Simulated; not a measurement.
Worked sum: energy of configuration A over configuration B

We look at the energy of configuration A over configuration B. The value is E(A) − E(B). The host is an acid zeolite with a chabazite-type framework, holding one water molecule per cell. Both configurations lack that water (AlSi11HO24 is left) and differ in where the remaining acid proton sits.

A: a supercell of 40 sites of AlSi11H3O25 (P1) with three empty H sites amid 1 O; one empty O site amid 2 H; H off the lattice sites (1 O at 0.97 Å); the closest two of these centres are 1.0 Å apart, the farthest 4.7 Å; the host is a structure built by hand that this text hasn't matched to a measured one; spin state with PBE: run without spin.

B: a supercell of 40 sites of AlSi11H3O25 (P1) with one empty O site amid 2 H; two empty H sites amid 1 O; the closest two of these centres are 1.0 Å apart, the farthest 1.6 Å; the host is a structure built by hand that this text hasn't matched to a measured one; spin state with PBE: run without spin.

The program with PAW potentials; structures come from PBE+D3(BJ) relaxations, nuclei static, no net charge. The program runs with its PAW set soft_1. Other levels take these structures. The lattices are those relaxed with PBE+D3(BJ), so at other levels the solids can be strained, which adds to the spread. Larger cells are relaxed from a start prepared with the learned potential CHGNet, on a coarser mesh till forces fall under 0.03 eV/Å, which some starts already meet. A dispersion term (D3(BJ), or D4 for r2SCAN) was computed beside these levels and is taken off wherever the name lacks it. Space groups of crystals are read within 0.01 Å.

Total energies of the cells in eV, at zero smearing width. They compare only within one column; the weights balance every element.

```
cell                              atoms  weight        r2SCAN        PBEsol
--------------------------------  -----  ------  ------------  ------------
A: AlSi11H3O25:H_i + 3 V_H + V_O     37      +1  -21277.54816  -20877.79819
B: AlSi11H3O25:2 V_H + V_O           37      −1  -21277.45409  -20877.72509
```

r2SCAN: (-21277.54816) − (-21277.45409) = -0.094 eV.

PBEsol: (-20877.79819) − (-20877.72509) = -0.073 eV.
